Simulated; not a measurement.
Consider a (001) superlattice of 6 double layers of GaP and 6 of GaAs (both in the zinc blende type), in-plane lattice that of GaP strained by +1 %; the cell holds Ga12P6As6. Offsets are the edge of GaAs less that of GaP.

Values marked by level come from PBE (plane waves to 420 eV, PAW); HSE06 (plane waves to 420 eV, PAW). Geometries and values that name no level are of the first. No spin–orbit coupling; PBE gaps are too small against experiment. Its k-point mesh 8×8×1, Fermi–Dirac width 0.01 eV. HSE06 ran on meshes of its own (5×5×4); its edges and gaps are taken over the mesh and over extra points off it, mostly where PBE has its edges.

### Question
Predict its period, gap and band alignment.

### Answer
```
Property                                                                                 Value
-----------------------------------------------------------------------  ---------------------
period                                                                                 34.06 Å
in-plane lattice vector                                                                3.933 Å
strain of bulk GaP held on this lattice, in plane and along the normal   +1.01 %, then -0.84 %
strain of bulk GaAs held on this lattice, in plane and along the normal  -3.20 %, then +2.57 %
PBE gap of the superlattice over the mesh and listed points off it                     0.72 eV
valence offset, GaAs less GaP (PBE)                                                   +0.45 eV
conduction offset, GaAs less GaP (PBE)                                                -0.66 eV
alignment (PBE)                                                            type I (straddling)
valence offset, GaAs less GaP (HSE06 edges on the PBE line-up)                        +0.48 eV
conduction offset, GaAs less GaP (HSE06 edges on the PBE line-up)                     -0.54 eV
alignment (HSE06 edges on the PBE line-up)                                 type I (straddling)
```
